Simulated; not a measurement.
## (Si,Ti)3N4: TiN₈Si₅

A 28-atom cell of (Si,Ti)3N4 started in the spinel nitride structure, site fractions Si 0.833, Ti 0.167, short-range order +0.10 in the first shell of the mixed sites (0 is random, a negative value favours unlike neighbours), space group Pm at the end.

Methods: PBE (plane waves to 420 eV, PAW); HSE06 (plane waves to 420 eV, PAW). Geometries and values that name no level are of the first. No spin–orbit coupling; the runs are not spin-polarised; PBE gaps are too small against experiment. Its k-point mesh 4×4×3, Fermi–Dirac width 0.01 eV. HSE06 ran on meshes of its own (3×3×2); its edges and gaps are taken over the mesh and over extra points off it, mostly where PBE has its edges.

The volume per atom comes out as 8.88 Å³, the N–Si bonds comes out as 1.883 Å on average, from 1.767 to 1.983 (54) and the N–Ti bonds comes out as 1.974 Å on average, from 1.892 to 2.056 (10). The relaxed cell keeps the spinel framework, with four or six N around each cation, the PBE gap, from the mesh and a search of the zone, is 1.81 eV and the HSE06 gap (3×3×2 mesh) comes out as 3.14 eV.

```xyz
28
Lattice="-0.0121 -3.9612 -3.9612 0.0000 -3.9511 3.9511 -7.9472 -0.0121 -0.0121" Properties=species:S:1:pos:R:3 pbc="T T T"
Si    -3.0102    -2.9632     0.9879
Ti    -6.9635    -2.9970    -2.9970
Si    -3.0123    -4.9660    -1.0149
Si    -6.9106    -0.9891    -0.9891
Si    -1.0580    -1.0036     0.9799
Si    -4.9264    -4.9543     0.9886
Si    -1.0580    -2.9712     2.9476
Si    -4.9264    -2.9625    -1.0032
Ti    -0.0115    -3.9495     0.0017
Si    -3.9535    -0.0042    -0.0042
Si    -5.9381    -2.0058     1.9453
Si    -2.0291    -1.9804    -1.9804
N     -7.0225    -1.0287     0.9276
N     -3.0412    -4.8751     0.9162
N     -1.1470    -5.0735    -1.1224
N     -4.9968    -1.0441    -1.0441
N     -4.8739    -3.0340     0.9171
N     -1.0560    -3.0383    -3.0383
N     -6.7977    -2.8457    -1.0041
N     -2.9538    -2.9228     2.8926
N     -7.0225    -3.0235     2.9224
N     -3.0412    -3.0349    -0.9240
N     -1.1561    -2.8733     1.0778
N     -4.9113    -2.9097    -2.9097
N     -4.9103    -4.8923    -0.9412
N     -0.9280    -0.9298    -0.9298
N     -6.7977    -4.9552     1.1054
N     -2.9538    -1.0585     1.0283
```
